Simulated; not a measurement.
Structure of liquid or glassy (it is in mid-quench) Ge$_{48}$N$_{64}$ (periodic cell): The frame is taken from the quench, at a set temperature of 1125 K (mean kinetic temperature of the ramp that ends there 1315 K), run with the CHGNet potential and a short-range wall. N atoms were pushed apart under 1.9 Å during the dynamics, to hinder bonds among them. The volume is set by the preparation, not predicted. It is a model cell: composition and starting density were chosen by hand, and all elements were melted together. Levels lie close to the Fermi energy in this frame, and no moments were tried. The stretch lasted under a few ps.

```yaml
crystal:
  lattice:
    - [11.42891, 0.00000, 0.00000]
    - [0.00000, 11.42891, 0.00000]
    - [0.00000, 0.00000, 11.42891]
  atoms:
    - { symbol: Ge, position: [0.88640, 0.94864, 0.89867] }
    - { symbol: Ge, position: [0.14988, 0.47404, 0.71853] }
    - { symbol: Ge, position: [0.13432, 0.22678, 0.33586] }
    - { symbol: Ge, position: [0.39300, 0.66915, 0.75272] }
    - { symbol: Ge, position: [0.48083, 0.37851, 0.60682] }
    - { symbol: Ge, position: [0.93551, 0.80479, 0.22941] }
    - { symbol: Ge, position: [0.63423, 0.31368, 0.89900] }
    - { symbol: Ge, position: [0.85919, 0.72343, 0.76551] }
    - { symbol: Ge, position: [0.88150, 0.48995, 0.91785] }
    - { symbol: Ge, position: [0.63572, 0.40389, 0.15007] }
    - { symbol: Ge, position: [0.46204, 0.31400, 0.34498] }
    - { symbol: Ge, position: [0.65199, 0.05406, 0.97422] }
    - { symbol: Ge, position: [0.32499, 0.54637, 0.17663] }
    - { symbol: Ge, position: [0.76733, 0.04076, 0.64924] }
    - { symbol: Ge, position: [0.14183, 0.78944, 0.80651] }
    - { symbol: Ge, position: [0.86691, 0.84366, 0.44063] }
    - { symbol: Ge, position: [0.23767, 0.50572, 0.98079] }
    - { symbol: Ge, position: [0.08447, 0.97068, 0.40521] }
    - { symbol: Ge, position: [0.89574, 0.24656, 0.16646] }
    - { symbol: Ge, position: [0.99345, 0.93417, 0.65241] }
    - { symbol: Ge, position: [0.56771, 0.85430, 0.38202] }
    - { symbol: Ge, position: [0.08218, 0.11833, 0.08702] }
    - { symbol: Ge, position: [0.79706, 0.02065, 0.19681] }
    - { symbol: Ge, position: [0.49391, 0.55857, 0.38922] }
    - { symbol: Ge, position: [0.66774, 0.10979, 0.42153] }
    - { symbol: Ge, position: [0.49213, 0.83575, 0.11911] }
    - { symbol: Ge, position: [0.36355, 0.07053, 0.42931] }
    - { symbol: Ge, position: [0.53009, 0.58940, 0.97203] }
    - { symbol: Ge, position: [0.45724, 0.94643, 0.84844] }
    - { symbol: Ge, position: [0.77390, 0.30730, 0.61806] }
    - { symbol: Ge, position: [0.04809, 0.40763, 0.14555] }
    - { symbol: Ge, position: [0.69711, 0.67129, 0.26292] }
    - { symbol: Ge, position: [0.39334, 0.24746, 0.90363] }
    - { symbol: Ge, position: [0.27341, 0.00770, 0.01816] }
    - { symbol: Ge, position: [0.04681, 0.70388, 0.46267] }
    - { symbol: Ge, position: [0.05835, 0.27193, 0.85767] }
    - { symbol: Ge, position: [0.30479, 0.90817, 0.62160] }
    - { symbol: Ge, position: [0.31085, 0.78775, 0.35348] }
    - { symbol: Ge, position: [0.75597, 0.73752, 0.02284] }
    - { symbol: Ge, position: [0.49627, 0.12321, 0.65725] }
    - { symbol: Ge, position: [0.99332, 0.42418, 0.44147] }
    - { symbol: Ge, position: [0.78248, 0.41497, 0.34827] }
    - { symbol: Ge, position: [0.31265, 0.24358, 0.14959] }
    - { symbol: Ge, position: [0.00918, 0.68619, 0.00399] }
    - { symbol: Ge, position: [0.25036, 0.47653, 0.46150] }
    - { symbol: Ge, position: [0.65572, 0.55985, 0.72694] }
    - { symbol: Ge, position: [0.01199, 0.21218, 0.58694] }
    - { symbol: Ge, position: [0.24238, 0.16003, 0.74714] }
    - { symbol: N, position: [0.47026, 0.44582, 0.22330] }
    - { symbol: N, position: [0.22315, 0.64188, 0.81439] }
    - { symbol: N, position: [0.60739, 0.03968, 0.16487] }
    - { symbol: N, position: [0.76350, 0.16393, 0.56102] }
    - { symbol: N, position: [0.31327, 0.07276, 0.62723] }
    - { symbol: N, position: [0.86848, 0.61406, 0.03433] }
    - { symbol: N, position: [0.62909, 0.98716, 0.83762] }
    - { symbol: N, position: [0.33376, 0.62800, 0.41484] }
    - { symbol: N, position: [0.88761, 0.00036, 0.74604] }
    - { symbol: N, position: [0.38071, 0.39173, 0.46169] }
    - { symbol: N, position: [0.65008, 0.29337, 0.35403] }
    - { symbol: N, position: [0.94235, 0.93510, 0.32624] }
    - { symbol: N, position: [0.15833, 0.39033, 0.87814] }
    - { symbol: N, position: [0.90127, 0.69677, 0.38761] }
    - { symbol: N, position: [0.29443, 0.48566, 0.62831] }
    - { symbol: N, position: [0.55652, 0.69146, 0.33209] }
    - { symbol: N, position: [0.18777, 0.33893, 0.22263] }
    - { symbol: N, position: [0.37437, 0.18592, 0.29133] }
    - { symbol: N, position: [0.31961, 0.08525, 0.87130] }
    - { symbol: N, position: [0.35571, 0.32900, 0.02100] }
    - { symbol: N, position: [0.59859, 0.70504, 0.06180] }
    - { symbol: N, position: [0.60600, 0.44883, 0.00365] }
    - { symbol: N, position: [0.42092, 0.94360, 0.00846] }
    - { symbol: N, position: [0.79384, 0.80191, 0.18260] }
    - { symbol: N, position: [0.38055, 0.83286, 0.75676] }
    - { symbol: N, position: [0.59952, 0.48353, 0.47962] }
    - { symbol: N, position: [0.53974, 0.20144, 0.98497] }
    - { symbol: N, position: [0.61328, 0.58251, 0.56014] }
    - { symbol: N, position: [0.14765, 0.80558, 0.39645] }
    - { symbol: N, position: [0.43640, 0.24983, 0.74831] }
    - { symbol: N, position: [0.95137, 0.40228, 0.28708] }
    - { symbol: N, position: [0.81724, 0.06910, 0.99943] }
    - { symbol: N, position: [0.21043, 0.05575, 0.37834] }
    - { symbol: N, position: [0.68318, 0.26459, 0.20901] }
    - { symbol: N, position: [0.09814, 0.52759, 0.06505] }
    - { symbol: N, position: [0.80384, 0.57706, 0.78246] }
    - { symbol: N, position: [0.98629, 0.76238, 0.87839] }
    - { symbol: N, position: [0.84311, 0.43933, 0.50975] }
    - { symbol: N, position: [0.15089, 0.88286, 0.68060] }
    - { symbol: N, position: [0.91495, 0.29267, 0.69422] }
    - { symbol: N, position: [0.10604, 0.29324, 0.48697] }
    - { symbol: N, position: [0.56974, 0.92259, 0.23068] }
    - { symbol: N, position: [0.94133, 0.78936, 0.60308] }
    - { symbol: N, position: [0.09455, 0.52591, 0.44527] }
    - { symbol: N, position: [0.51054, 0.14722, 0.49712] }
    - { symbol: N, position: [0.05705, 0.78015, 0.13709] }
    - { symbol: N, position: [0.22929, 0.11974, 0.11278] }
    - { symbol: N, position: [0.75856, 0.83350, 0.88430] }
    - { symbol: N, position: [0.15319, 0.90549, 0.94354] }
    - { symbol: N, position: [0.09372, 0.14993, 0.75073] }
    - { symbol: N, position: [0.34362, 0.79861, 0.20894] }
    - { symbol: N, position: [0.73146, 0.89582, 0.49455] }
    - { symbol: N, position: [0.68138, 0.90735, 0.60920] }
    - { symbol: N, position: [0.01286, 0.25500, 0.00020] }
    - { symbol: N, position: [0.65467, 0.37871, 0.71808] }
    - { symbol: N, position: [0.36193, 0.59551, 0.02691] }
    - { symbol: N, position: [0.53371, 0.62454, 0.81908] }
    - { symbol: N, position: [0.99253, 0.05084, 0.53462] }
    - { symbol: N, position: [0.42005, 0.54302, 0.63580] }
    - { symbol: N, position: [0.71193, 0.50996, 0.23552] }
    - { symbol: N, position: [0.01483, 0.17343, 0.24199] }
    - { symbol: N, position: [0.04819, 0.97093, 0.01289] }
    - { symbol: N, position: [0.38956, 0.91090, 0.45302] }
    - { symbol: N, position: [0.62144, 0.09076, 0.75380] }
```

Calculation: PBE, scalar-relativistic without spin-orbit coupling (plane waves to 420 eV, PAW). Sampling: the zone centre alone; Fermi-Dirac width 0.1 eV; no spin polarisation. One k-point is coarse where levels lie close to the Fermi energy, as here: forces can move by some tenths of an eV/Å on a denser mesh.

Problem. What static pressure (without the ions' kinetic part) does the frame have on this sampling and cutoff?

Solution. 14.3 kbar

Problem. Give the DFT forces beside those of the CHGNet potential, and the mean absolute difference of the components.

Solution. 
```json
[
 {"atom": "Ge1", "Fx": "-0.79", "Fy": "1.21", "Fz": "2.83", "Fx CHGNet": "-0.21", "Fy CHGNet": "0.36", "Fz CHGNet": "1.67"},
 {"atom": "Ge2", "Fx": "0.66", "Fy": "1.36", "Fz": "0.43", "Fx CHGNet": "0.46", "Fy CHGNet": "0.76", "Fz CHGNet": "1.13"},
 {"atom": "Ge3", "Fx": "1.20", "Fy": "-1.42", "Fz": "0.27", "Fx CHGNet": "0.79", "Fy CHGNet": "-0.81", "Fz CHGNet": "0.19"},
 {"atom": "Ge4", "Fx": "-1.29", "Fy": "-1.72", "Fz": "-0.58", "Fx CHGNet": "-1.16", "Fy CHGNet": "-0.62", "Fz CHGNet": "0.26"},
 {"atom": "Ge5", "Fx": "-0.09", "Fy": "1.17", "Fz": "0.88", "Fx CHGNet": "0.27", "Fy CHGNet": "0.23", "Fz CHGNet": "0.79"},
 {"atom": "Ge6", "Fx": "5.12", "Fy": "-2.27", "Fz": "0.03", "Fx CHGNet": "3.34", "Fy CHGNet": "-1.32", "Fz CHGNet": "0.47"},
 {"atom": "Ge7", "Fx": "1.42", "Fy": "-0.14", "Fz": "0.08", "Fx CHGNet": "-0.21", "Fy CHGNet": "-0.08", "Fz CHGNet": "0.15"},
 {"atom": "Ge8", "Fx": "-0.58", "Fy": "2.08", "Fz": "0.25", "Fx CHGNet": "0.13", "Fy CHGNet": "1.53", "Fz CHGNet": "0.27"},
 {"atom": "Ge9", "Fx": "-1.08", "Fy": "-0.40", "Fz": "-0.19", "Fx CHGNet": "-0.49", "Fy CHGNet": "0.09", "Fz CHGNet": "-0.13"},
 {"atom": "Ge10", "Fx": "-3.22", "Fy": "0.44", "Fz": "0.25", "Fx CHGNet": "-2.21", "Fy CHGNet": "0.39", "Fz CHGNet": "-0.31"},
 {"atom": "Ge11", "Fx": "0.93", "Fy": "0.07", "Fz": "-1.20", "Fx CHGNet": "0.40", "Fy CHGNet": "-0.23", "Fz CHGNet": "-1.07"},
 {"atom": "Ge12", "Fx": "0.16", "Fy": "3.16", "Fz": "4.72", "Fx CHGNet": "0.12", "Fy CHGNet": "2.41", "Fz CHGNet": "2.81"},
 {"atom": "Ge13", "Fx": "0.55", "Fy": "0.27", "Fz": "3.31", "Fx CHGNet": "1.00", "Fy CHGNet": "0.44", "Fz CHGNet": "0.98"},
 {"atom": "Ge14", "Fx": "-2.48", "Fy": "-1.19", "Fz": "3.48", "Fx CHGNet": "-1.24", "Fy CHGNet": "-0.92", "Fz CHGNet": "1.57"},
 {"atom": "Ge15", "Fx": "0.67", "Fy": "-0.77", "Fz": "2.44", "Fx CHGNet": "0.31", "Fy CHGNet": "-0.69", "Fz CHGNet": "1.62"},
 {"atom": "Ge16", "Fx": "-0.17", "Fy": "-0.35", "Fz": "2.91", "Fx CHGNet": "-0.16", "Fy CHGNet": "-0.47", "Fz CHGNet": "1.74"},
 {"atom": "Ge17", "Fx": "-1.69", "Fy": "-1.60", "Fz": "-2.60", "Fx CHGNet": "-0.63", "Fy CHGNet": "-1.08", "Fz CHGNet": "-1.49"},
 {"atom": "Ge18", "Fx": "-0.73", "Fy": "-0.86", "Fz": "0.66", "Fx CHGNet": "-0.42", "Fy CHGNet": "-0.57", "Fz CHGNet": "0.60"},
 {"atom": "Ge19", "Fx": "-2.69", "Fy": "0.48", "Fz": "-0.84", "Fx CHGNet": "-1.13", "Fy CHGNet": "0.60", "Fz CHGNet": "-0.31"},
 {"atom": "Ge20", "Fx": "2.63", "Fy": "1.10", "Fz": "-1.28", "Fx CHGNet": "1.65", "Fy CHGNet": "0.38", "Fz CHGNet": "-1.10"},
 {"atom": "Ge21", "Fx": "0.12", "Fy": "0.83", "Fz": "0.63", "Fx CHGNet": "-0.25", "Fy CHGNet": "0.19", "Fz CHGNet": "0.58"},
 {"atom": "Ge22", "Fx": "-5.04", "Fy": "1.41", "Fz": "-0.43", "Fx CHGNet": "-4.19", "Fy CHGNet": "0.35", "Fz CHGNet": "-0.69"},
 {"atom": "Ge23", "Fx": "-1.67", "Fy": "1.16", "Fz": "-1.47", "Fx CHGNet": "-1.49", "Fy CHGNet": "0.32", "Fz CHGNet": "-1.32"},
 {"atom": "Ge24", "Fx": "-3.98", "Fy": "0.46", "Fz": "-1.09", "Fx CHGNet": "-2.54", "Fy CHGNet": "0.15", "Fz CHGNet": "-0.49"},
 {"atom": "Ge25", "Fx": "-0.31", "Fy": "1.80", "Fz": "-0.57", "Fx CHGNet": "-0.32", "Fy CHGNet": "1.13", "Fz CHGNet": "0.04"},
 {"atom": "Ge26", "Fx": "-3.27", "Fy": "-0.29", "Fz": "1.26", "Fx CHGNet": "-2.11", "Fy CHGNet": "-0.45", "Fz CHGNet": "0.85"},
 {"atom": "Ge27", "Fx": "-0.01", "Fy": "1.59", "Fz": "-0.55", "Fx CHGNet": "0.31", "Fy CHGNet": "0.92", "Fz CHGNet": "-0.15"},
 {"atom": "Ge28", "Fx": "-1.60", "Fy": "-1.00", "Fz": "1.43", "Fx CHGNet": "-1.08", "Fy CHGNet": "-0.62", "Fz CHGNet": "1.01"},
 {"atom": "Ge29", "Fx": "-0.34", "Fy": "0.59", "Fz": "0.42", "Fx CHGNet": "-0.64", "Fy CHGNet": "0.16", "Fz CHGNet": "0.40"},
 {"atom": "Ge30", "Fx": "1.24", "Fy": "3.66", "Fz": "1.53", "Fx CHGNet": "0.60", "Fy CHGNet": "2.53", "Fz CHGNet": "1.00"},
 {"atom": "Ge31", "Fx": "0.61", "Fy": "-1.47", "Fz": "1.26", "Fx CHGNet": "0.43", "Fy CHGNet": "-1.33", "Fz CHGNet": "1.02"},
 {"atom": "Ge32", "Fx": "1.09", "Fy": "-0.62", "Fz": "-1.16", "Fx CHGNet": "0.72", "Fy CHGNet": "-0.19", "Fz CHGNet": "-0.82"},
 {"atom": "Ge33", "Fx": "2.46", "Fy": "-3.99", "Fz": "-1.01", "Fx CHGNet": "1.70", "Fy CHGNet": "-2.58", "Fz CHGNet": "-1.09"},
 {"atom": "Ge34", "Fx": "1.14", "Fy": "-3.63", "Fz": "-3.66", "Fx CHGNet": "0.60", "Fy CHGNet": "-2.23", "Fz CHGNet": "-2.44"},
 {"atom": "Ge35", "Fx": "0.48", "Fy": "-2.90", "Fz": "0.48", "Fx CHGNet": "0.32", "Fy CHGNet": "-1.79", "Fz CHGNet": "0.34"},
 {"atom": "Ge36", "Fx": "-1.31", "Fy": "-0.14", "Fz": "-2.44", "Fx CHGNet": "-0.57", "Fy CHGNet": "-0.34", "Fz CHGNet": "-2.22"},
 {"atom": "Ge37", "Fx": "-0.02", "Fy": "-0.06", "Fz": "0.49", "Fx CHGNet": "0.10", "Fy CHGNet": "0.27", "Fz CHGNet": "0.31"},
 {"atom": "Ge38", "Fx": "-1.27", "Fy": "-1.51", "Fz": "2.29", "Fx CHGNet": "-0.91", "Fy CHGNet": "-0.92", "Fz CHGNet": "2.08"},
 {"atom": "Ge39", "Fx": "0.47", "Fy": "0.66", "Fz": "-0.23", "Fx CHGNet": "0.35", "Fy CHGNet": "0.50", "Fz CHGNet": "-0.11"},
 {"atom": "Ge40", "Fx": "-1.93", "Fy": "-0.52", "Fz": "0.09", "Fx CHGNet": "-1.20", "Fy CHGNet": "0.43", "Fz CHGNet": "-0.15"},
 {"atom": "Ge41", "Fx": "-2.72", "Fy": "-3.78", "Fz": "1.13", "Fx CHGNet": "-2.95", "Fy CHGNet": "-3.49", "Fz CHGNet": "0.80"},
 {"atom": "Ge42", "Fx": "-0.94", "Fy": "0.29", "Fz": "0.85", "Fx CHGNet": "-0.29", "Fy CHGNet": "-0.01", "Fz CHGNet": "0.98"},
 {"atom": "Ge43", "Fx": "0.22", "Fy": "2.44", "Fz": "1.30", "Fx CHGNet": "0.05", "Fy CHGNet": "1.80", "Fz CHGNet": "0.98"},
 {"atom": "Ge44", "Fx": "1.90", "Fy": "-1.54", "Fz": "7.42", "Fx CHGNet": "1.37", "Fy CHGNet": "-1.06", "Fz CHGNet": "5.10"},
 {"atom": "Ge45", "Fx": "-0.15", "Fy": "3.62", "Fz": "1.70", "Fx CHGNet": "-0.34", "Fy CHGNet": "2.72", "Fz CHGNet": "0.74"},
 {"atom": "Ge46", "Fx": "-0.51", "Fy": "-2.46", "Fz": "-1.91", "Fx CHGNet": "-0.71", "Fy CHGNet": "-1.53", "Fz CHGNet": "-1.46"},
 {"atom": "Ge47", "Fx": "-0.20", "Fy": "-2.17", "Fz": "3.04", "Fx CHGNet": "-0.41", "Fy CHGNet": "-1.48", "Fz CHGNet": "2.01"},
 {"atom": "Ge48", "Fx": "4.02", "Fy": "-1.43", "Fz": "-1.08", "Fx CHGNet": "2.54", "Fy CHGNet": "-1.11", "Fz CHGNet": "-0.80"},
 {"atom": "N49", "Fx": "0.83", "Fy": "-0.48", "Fz": "1.94", "Fx CHGNet": "-0.01", "Fy CHGNet": "-0.20", "Fz CHGNet": "1.59"},
 {"atom": "N50", "Fx": "0.61", "Fy": "-0.13", "Fz": "-0.09", "Fx CHGNet": "0.68", "Fy CHGNet": "-0.05", "Fz CHGNet": "-0.13"},
 {"atom": "N51", "Fx": "1.25", "Fy": "-2.72", "Fz": "1.46", "Fx CHGNet": "0.51", "Fy CHGNet": "-2.87", "Fz CHGNet": "1.42"},
 {"atom": "N52", "Fx": "-1.04", "Fy": "0.19", "Fz": "-3.35", "Fx CHGNet": "-0.87", "Fy CHGNet": "0.02", "Fz CHGNet": "-2.11"},
 {"atom": "N53", "Fx": "1.88", "Fy": "-0.20", "Fz": "-1.12", "Fx CHGNet": "1.21", "Fy CHGNet": "-0.63", "Fz CHGNet": "-0.86"},
 {"atom": "N54", "Fx": "-1.42", "Fy": "-0.31", "Fz": "-0.72", "Fx CHGNet": "-1.02", "Fy CHGNet": "-0.14", "Fz CHGNet": "-0.63"},
 {"atom": "N55", "Fx": "-3.24", "Fy": "-0.12", "Fz": "-4.16", "Fx CHGNet": "-2.15", "Fy CHGNet": "0.71", "Fz CHGNet": "-2.94"},
 {"atom": "N56", "Fx": "1.19", "Fy": "-0.99", "Fz": "-0.42", "Fx CHGNet": "0.81", "Fy CHGNet": "-0.65", "Fz CHGNet": "-0.38"},
 {"atom": "N57", "Fx": "0.63", "Fy": "0.28", "Fz": "1.25", "Fx CHGNet": "0.00", "Fy CHGNet": "0.22", "Fz CHGNet": "0.92"},
 {"atom": "N58", "Fx": "2.13", "Fy": "-2.08", "Fz": "-0.88", "Fx CHGNet": "1.70", "Fy CHGNet": "-1.61", "Fz CHGNet": "-0.61"},
 {"atom": "N59", "Fx": "0.33", "Fy": "-1.12", "Fz": "-2.06", "Fx CHGNet": "0.73", "Fy CHGNet": "-0.97", "Fz CHGNet": "-3.19"},
 {"atom": "N60", "Fx": "0.08", "Fy": "0.37", "Fz": "0.40", "Fx CHGNet": "0.19", "Fy CHGNet": "0.67", "Fz CHGNet": "0.41"},
 {"atom": "N61", "Fx": "2.26", "Fy": "1.86", "Fz": "-2.43", "Fx CHGNet": "1.29", "Fy CHGNet": "1.55", "Fz CHGNet": "-2.04"},
 {"atom": "N62", "Fx": "-0.52", "Fy": "0.14", "Fz": "-2.15", "Fx CHGNet": "0.25", "Fy CHGNet": "0.12", "Fz CHGNet": "-1.48"},
 {"atom": "N63", "Fx": "-0.16", "Fy": "0.53", "Fz": "0.00", "Fx CHGNet": "1.50", "Fy CHGNet": "1.08", "Fz CHGNet": "0.02"},
 {"atom": "N64", "Fx": "1.32", "Fy": "2.26", "Fz": "-0.29", "Fx CHGNet": "0.61", "Fy CHGNet": "1.48", "Fz CHGNet": "-0.35"},
 {"atom": "N65", "Fx": "0.52", "Fy": "-0.19", "Fz": "0.22", "Fx CHGNet": "-0.09", "Fy CHGNet": "-0.12", "Fz CHGNet": "0.27"},
 {"atom": "N66", "Fx": "1.60", "Fy": "0.96", "Fz": "0.59", "Fx CHGNet": "1.72", "Fy CHGNet": "0.84", "Fz CHGNet": "0.58"},
 {"atom": "N67", "Fx": "0.76", "Fy": "0.67", "Fz": "0.92", "Fx CHGNet": "0.62", "Fy CHGNet": "0.36", "Fz CHGNet": "0.67"},
 {"atom": "N68", "Fx": "-1.99", "Fy": "2.75", "Fz": "2.36", "Fx CHGNet": "-1.61", "Fy CHGNet": "2.43", "Fz CHGNet": "1.75"},
 {"atom": "N69", "Fx": "-0.10", "Fy": "0.99", "Fz": "1.10", "Fx CHGNet": "-0.14", "Fy CHGNet": "0.81", "Fz CHGNet": "0.56"},
 {"atom": "N70", "Fx": "0.10", "Fy": "0.55", "Fz": "-2.28", "Fx CHGNet": "0.15", "Fy CHGNet": "0.08", "Fz CHGNet": "-1.21"},
 {"atom": "N71", "Fx": "1.47", "Fy": "-1.92", "Fz": "0.57", "Fx CHGNet": "0.72", "Fy CHGNet": "-1.15", "Fz CHGNet": "0.23"},
 {"atom": "N72", "Fx": "-5.23", "Fy": "-0.51", "Fz": "-1.57", "Fx CHGNet": "-4.07", "Fy CHGNet": "-0.55", "Fz CHGNet": "-1.40"},
 {"atom": "N73", "Fx": "-0.05", "Fy": "0.68", "Fz": "-1.39", "Fx CHGNet": "0.39", "Fy CHGNet": "0.50", "Fz CHGNet": "-0.74"},
 {"atom": "N74", "Fx": "1.85", "Fy": "1.90", "Fz": "4.47", "Fx CHGNet": "0.73", "Fy CHGNet": "1.83", "Fz CHGNet": "3.03"},
 {"atom": "N75", "Fx": "1.83", "Fy": "-0.28", "Fz": "-1.17", "Fx CHGNet": "1.71", "Fy CHGNet": "-0.95", "Fz CHGNet": "-1.02"},
 {"atom": "N76", "Fx": "0.13", "Fy": "-1.30", "Fz": "-1.49", "Fx CHGNet": "0.22", "Fy CHGNet": "-1.65", "Fz CHGNet": "-1.08"},
 {"atom": "N77", "Fx": "0.62", "Fy": "1.54", "Fz": "0.30", "Fx CHGNet": "0.34", "Fy CHGNet": "1.19", "Fz CHGNet": "0.56"},
 {"atom": "N78", "Fx": "-1.79", "Fy": "1.78", "Fz": "-1.88", "Fx CHGNet": "-0.44", "Fy CHGNet": "0.97", "Fz CHGNet": "-1.12"},
 {"atom": "N79", "Fx": "-1.69", "Fy": "0.01", "Fz": "-0.10", "Fx CHGNet": "-1.24", "Fy CHGNet": "-0.04", "Fz CHGNet": "-0.65"},
 {"atom": "N80", "Fx": "-0.99", "Fy": "-1.30", "Fz": "-0.08", "Fx CHGNet": "-0.61", "Fy CHGNet": "-1.05", "Fz CHGNet": "0.36"},
 {"atom": "N81", "Fx": "-1.02", "Fy": "2.93", "Fz": "-1.19", "Fx CHGNet": "-1.04", "Fy CHGNet": "2.30", "Fz CHGNet": "-0.68"},
 {"atom": "N82", "Fx": "0.34", "Fy": "0.11", "Fz": "2.25", "Fx CHGNet": "-0.15", "Fy CHGNet": "-0.02", "Fz CHGNet": "3.62"},
 {"atom": "N83", "Fx": "0.57", "Fy": "2.94", "Fz": "-1.46", "Fx CHGNet": "0.34", "Fy CHGNet": "1.84", "Fz CHGNet": "-1.04"},
 {"atom": "N84", "Fx": "0.16", "Fy": "-0.08", "Fz": "0.19", "Fx CHGNet": "0.33", "Fy CHGNet": "-0.11", "Fz CHGNet": "0.37"},
 {"atom": "N85", "Fx": "0.83", "Fy": "1.72", "Fz": "-6.01", "Fx CHGNet": "0.26", "Fy CHGNet": "1.38", "Fz CHGNet": "-4.14"},
 {"atom": "N86", "Fx": "-0.74", "Fy": "-1.60", "Fz": "-1.78", "Fx CHGNet": "-0.51", "Fy CHGNet": "-0.79", "Fz CHGNet": "-1.82"},
 {"atom": "N87", "Fx": "-0.49", "Fy": "0.28", "Fz": "-0.17", "Fx CHGNet": "0.02", "Fy CHGNet": "0.33", "Fz CHGNet": "-0.31"},
 {"atom": "N88", "Fx": "1.46", "Fy": "-0.62", "Fz": "0.16", "Fx CHGNet": "1.41", "Fy CHGNet": "-0.40", "Fz CHGNet": "0.02"},
 {"atom": "N89", "Fx": "-0.80", "Fy": "0.46", "Fz": "-1.38", "Fx CHGNet": "-0.37", "Fy CHGNet": "0.41", "Fz CHGNet": "-1.06"},
 {"atom": "N90", "Fx": "0.44", "Fy": "1.86", "Fz": "-2.24", "Fx CHGNet": "1.04", "Fy CHGNet": "2.64", "Fz CHGNet": "-2.13"},
 {"atom": "N91", "Fx": "-0.33", "Fy": "-0.88", "Fz": "-0.59", "Fx CHGNet": "-0.50", "Fy CHGNet": "-0.60", "Fz CHGNet": "-0.05"},
 {"atom": "N92", "Fx": "4.03", "Fy": "6.40", "Fz": "0.51", "Fx CHGNet": "3.90", "Fy CHGNet": "4.91", "Fz CHGNet": "0.65"},
 {"atom": "N93", "Fx": "-0.33", "Fy": "-0.41", "Fz": "-0.21", "Fx CHGNet": "-0.33", "Fy CHGNet": "-0.43", "Fz CHGNet": "-0.49"},
 {"atom": "N94", "Fx": "-0.40", "Fy": "-0.99", "Fz": "-1.22", "Fx CHGNet": "-0.01", "Fy CHGNet": "-1.05", "Fz CHGNet": "-1.00"},
 {"atom": "N95", "Fx": "1.19", "Fy": "-2.04", "Fz": "0.08", "Fx CHGNet": "1.37", "Fy CHGNet": "-0.94", "Fz CHGNet": "0.40"},
 {"atom": "N96", "Fx": "1.94", "Fy": "-1.56", "Fz": "1.04", "Fx CHGNet": "1.42", "Fy CHGNet": "-1.52", "Fz CHGNet": "0.26"},
 {"atom": "N97", "Fx": "-0.09", "Fy": "3.04", "Fz": "2.98", "Fx CHGNet": "-1.66", "Fy CHGNet": "2.26", "Fz CHGNet": "1.98"},
 {"atom": "N98", "Fx": "-2.48", "Fy": "1.49", "Fz": "-0.65", "Fx CHGNet": "-2.19", "Fy CHGNet": "1.04", "Fz CHGNet": "-0.12"},
 {"atom": "N99", "Fx": "2.00", "Fy": "0.05", "Fz": "-4.00", "Fx CHGNet": "2.08", "Fy CHGNet": "0.07", "Fz CHGNet": "-3.13"},
 {"atom": "N100", "Fx": "-4.05", "Fy": "0.46", "Fz": "0.55", "Fx CHGNet": "-2.65", "Fy CHGNet": "0.49", "Fz CHGNet": "1.99"},
 {"atom": "N101", "Fx": "1.81", "Fy": "-0.22", "Fz": "-2.02", "Fx CHGNet": "1.61", "Fy CHGNet": "-0.32", "Fz CHGNet": "-2.38"},
 {"atom": "N102", "Fx": "-0.06", "Fy": "-1.93", "Fz": "4.15", "Fx CHGNet": "-0.49", "Fy CHGNet": "-1.26", "Fz CHGNet": "3.77"},
 {"atom": "N103", "Fx": "-0.81", "Fy": "0.45", "Fz": "0.22", "Fx CHGNet": "-0.29", "Fy CHGNet": "0.52", "Fz CHGNet": "-0.21"},
 {"atom": "N104", "Fx": "2.28", "Fy": "0.38", "Fz": "-1.81", "Fx CHGNet": "1.03", "Fy CHGNet": "-0.19", "Fz CHGNet": "-0.55"},
 {"atom": "N105", "Fx": "1.17", "Fy": "0.05", "Fz": "0.01", "Fx CHGNet": "0.35", "Fy CHGNet": "0.18", "Fz CHGNet": "-0.27"},
 {"atom": "N106", "Fx": "0.73", "Fy": "-1.07", "Fz": "-0.43", "Fx CHGNet": "0.86", "Fy CHGNet": "-0.35", "Fz CHGNet": "-0.39"},
 {"atom": "N107", "Fx": "-3.61", "Fy": "-0.57", "Fz": "1.01", "Fx CHGNet": "-3.64", "Fy CHGNet": "-1.06", "Fz CHGNet": "0.41"},
 {"atom": "N108", "Fx": "1.62", "Fy": "1.92", "Fz": "1.26", "Fx CHGNet": "1.50", "Fy CHGNet": "1.28", "Fz CHGNet": "1.15"},
 {"atom": "N109", "Fx": "0.78", "Fy": "-2.55", "Fz": "-1.02", "Fx CHGNet": "0.27", "Fy CHGNet": "-1.88", "Fz CHGNet": "-0.76"},
 {"atom": "N110", "Fx": "0.09", "Fy": "-2.14", "Fz": "-3.24", "Fx CHGNet": "1.41", "Fy CHGNet": "-1.31", "Fz CHGNet": "-2.26"},
 {"atom": "N111", "Fx": "0.56", "Fy": "-2.07", "Fz": "1.01", "Fx CHGNet": "-0.15", "Fy CHGNet": "-0.99", "Fz CHGNet": "0.54"},
 {"atom": "N112", "Fx": "3.08", "Fy": "-1.26", "Fz": "0.47", "Fx CHGNet": "1.29", "Fy CHGNet": "-1.41", "Fz CHGNet": "0.86"}
]
```
(forces in eV/Å)
Mean absolute difference 0.505 eV/Å against an r.m.s. DFT component of 1.80 eV/Å.
